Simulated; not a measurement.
PbS: energy against volume

PbS (rock salt, Fm-3m, 26.660 Å³/atom at rest, cube axes along x, y and z) under an equal strain ε along all three axes. r2SCAN in a plane-wave DFT program (PAW, default set), 500 eV, 10×10×10 Γ-centred mesh, Fermi-Dirac smearing 0.05 eV; ions are relaxed within the symmetry of each cell.

Here V stands for volume and E for E less E0.

```csv
volume (Å³/atom),E less E0 (meV/atom),pressure (GPa)
24.332,?,?
25.092,18.45,3.98
25.478,10.19,2.88
25.868,4.44,1.85
26.262,1.08,0.89
26.660,0.00,-0.01
27.062,1.08,-0.85
27.468,4.23,-1.63
27.878,9.33,-2.35
28.292,16.30,-3.03
```

Question: Using the third-order Birch-Murnaghan form, a cubic in V^(-2/3), estimate the missing E at V = 24.332 from the other rows, showing the fit.

Answer: With u = V^(-2/3) - 0.1121, the rows have u = 0.0045746, 0.0033932, 0.0022294, 0.0010831, -0.0000462, -0.0011587, -0.0022546, -0.0033342, -0.0043979. Least squares gives E = 0.000 + 63.1·u + 862379·u² + 1201823·u³. Residuals (row less fit): -0.001, 0.000, 0.000, -0.002, 0.001, -0.003, 0.002, -0.002, 0.000; standard error 0.002 (degrees of freedom: 5). Its minimum lies at u = -0.0000366, so V0 = (0.1120634)^(-3/2) = 26.66. There d²E/du² = 1724000, so B0 = (4/9) × 26.66^(-7/3) × 1724000 × 0.160218 = 57.9 GPa (the last factor turns the table's units into GPa). At the withheld row, u = 0.0069917, so E = 0.000 + 63.1 × 0.0069917 + 862379 × 0.0069917² + 1201823 × 0.0069917³ = 43.008 meV/atom. The calculation gives 42.99 meV/atom, 0.018 meV/atom below the prediction (0.0 % of the range of E in the table). The row lies outside the fitted rows, so this is an extrapolation. The fitted rows scatter only by rounding.

Other structures, which can take over under pressure, weren't tried. Rows are the converged runs of the series near zero and its far end; series whose fitted rows scatter by over a few per cent of the range, as at a crossing or softening among them, aren't shown in this form.
